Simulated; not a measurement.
The starting structures come from a database of crystals and need not be the phases stable at ambient conditions.

 Where the default PAW files enter, the runs use the earlier of the program's two default sets.

Crystal: Cd(GaTe2)2 (I-4, not sure to be the ambient phase, 7 atoms a cell, 32.9 Å³ an atom); both levels run on this one cell.

Complex bands along the normal of (001) by the program (plane waves, PAW, no spin-orbit coupling). r2SCAN gives a gap of 1.59 eV and a slowest mid-gap decay of 0.140 1/Å.

Task: What does PBE give on the same cell, and what does that do to the current through 2 nm?

Result: Gap 1.16 eV, κ = 0.111 1/Å. The mid-gap transmission through 2 nm changes by exp(2 × 20 × (0.140 − 0.111)) = a factor of 3.2 against r2SCAN.

The program is a quantum-chemistry and plane-wave code.
